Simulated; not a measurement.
A structure of (Zr,Ti)SiO4 alloy cell TiZrO8Si2 (zircon start) off equilibrium:

```
CELL_PARAMETERS angstrom
      0.00000     0.00000    -5.96760
      0.00000     6.56557     0.00000
      6.55566     0.00000     0.00000
ATOMIC_POSITIONS crystal
  Zr 0.99710 0.00000 0.00000
  Ti 0.50251 0.50000 0.50000
  Zr 0.75290 0.50000 0.00000
  Ti 0.24749 0.00000 0.50000
  Si 0.74454 0.00000 0.50000
  Si 0.25661 0.50000 0.00000
  Si 0.49339 0.00000 0.00000
  Si 0.00546 0.50000 0.50000
  O  0.18758 0.31231 0.50000
  O  0.67599 0.81564 0.00000
  O  0.93300 0.00000 0.68094
  O  0.43347 0.50000 0.19145
  O  0.67599 0.18436 0.00000
  O  0.18758 0.68769 0.50000
  O  0.93300 0.00000 0.31906
  O  0.43347 0.50000 0.80855
  O  0.56242 0.18769 0.50000
  O  0.07401 0.68436 0.00000
  O  0.31653 0.00000 0.19145
  O  0.81700 0.50000 0.68094
  O  0.56242 0.81231 0.50000
  O  0.07401 0.31564 0.00000
  O  0.81700 0.50000 0.31906
  O  0.31653 0.00000 0.80855
```

These are PBE (plane waves to 420 eV, PAW) values and carry that method's errors. No spin–orbit coupling; the runs are not spin-polarised. Its k-point mesh 4×4×4, Fermi–Dirac width 0.01 eV.

Task: What forces act on the atoms (eV/Å, in the order given), and what is the pressure?

Result: 
| atom | Fx | Fy | Fz |
|---|---|---|---|
| Zr1 | 0.000 | 0.000 | -0.114 |
| Ti2 | 0.000 | 0.000 | 0.042 |
| Zr3 | 0.000 | 0.000 | 0.114 |
| Ti4 | 0.000 | 0.000 | -0.042 |
| Si5 | 0.000 | 0.000 | -0.039 |
| Si6 | 0.000 | 0.000 | 0.054 |
| Si7 | 0.000 | 0.000 | -0.054 |
| Si8 | 0.000 | 0.000 | 0.039 |
| O9 | 0.000 | -0.047 | -0.090 |
| O10 | 0.000 | -0.186 | -0.173 |
| O11 | 0.129 | 0.000 | -0.113 |
| O12 | 0.034 | 0.000 | -0.032 |
| O13 | 0.000 | 0.186 | -0.173 |
| O14 | 0.000 | 0.047 | -0.090 |
| O15 | -0.129 | 0.000 | -0.113 |
| O16 | -0.034 | 0.000 | -0.032 |
| O17 | 0.000 | 0.047 | 0.090 |
| O18 | 0.000 | 0.186 | 0.173 |
| O19 | 0.034 | 0.000 | 0.032 |
| O20 | 0.129 | 0.000 | 0.113 |
| O21 | 0.000 | -0.047 | 0.090 |
| O22 | 0.000 | -0.186 | 0.173 |
| O23 | -0.129 | 0.000 | 0.113 |
| O24 | -0.034 | 0.000 | 0.032 |

Pressure: -1.65 GPa.
